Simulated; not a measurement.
Start from KNbO$_{3}$ (space group P4mm, No. 99; a = 3.969 Å, c = 4.067 Å).

The change: an isotropic linear strain of +0.93 %; the atoms relax in the strained cell.

Levels (PAW): PBEsol (420 eV, without spin-orbit coupling); r2SCAN (500 eV, no spin-orbit coupling); HSE06 (420 eV, without spin-orbit coupling).

One geometry, relaxed with PBEsol, under each level:

```tsv
level	band gap	lowest conduction level above the VBM at special points	pressure
PBEsol	1.52 eV	Γ 1.52 eV; Z 1.62 eV; X 2.33 eV; R 4.11 eV	-4.00 GPa
r2SCAN	1.95 eV	Γ 1.95 eV; Z 2.05 eV; X 2.72 eV; R 4.48 eV	-2.85 GPa
HSE06	…	…	–
```

Problem. Give the withheld HSE06 results.

Solution. 
- HSE06, band gap: 2.84 eV
- HSE06, lowest conduction level above the VBM at special points: Γ 2.84 eV; Z 2.95 eV; X 3.66 eV

Single points use the geometry relaxed with PBEsol. Their cutoffs differ, which shifts pressures a little. HSE06 was sampled on its mesh, a few special points and the semilocal edge points, so its gap is an upper bound. Whether these cells are dynamically stable was not tested. This is not the structure that KNbO3 has at room temperature and ambient pressure.
